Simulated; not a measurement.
Consider Al in the fcc (Cu type) structure (space group Fm-3m, No. 225; a = 3.992 Å; relaxed with 0.1 eV smearing). Axes: x, y, z lie along the cube axes.

The values are results of r2SCAN/PAW, spin-orbit coupling left out, earlier PAW set, not measurements.

A first run, uniaxial strain ε_xx = +1.24 %, gives secant values C11 ≈ 130 GPa and C12 ≈ 69 GPa from its stress. A second run applies uniaxial stress, 2 GPa compression along x.

Question: What does linear elasticity predict for Young's modulus in the second run, and what does the run give?

Answer: Linear elasticity: (C11 − C12)(C11 + 2 C12)/(C11 + C12) = 82 GPa. The run gives 98 GPa; the difference comes mainly from nonlinear terms, as the first run stretches the crystal and the second compresses it. The rounding of C11 and C12 also shifts the linear estimate by a few GPa.

Beyond what the load breaks, stability against distortions was not tested.
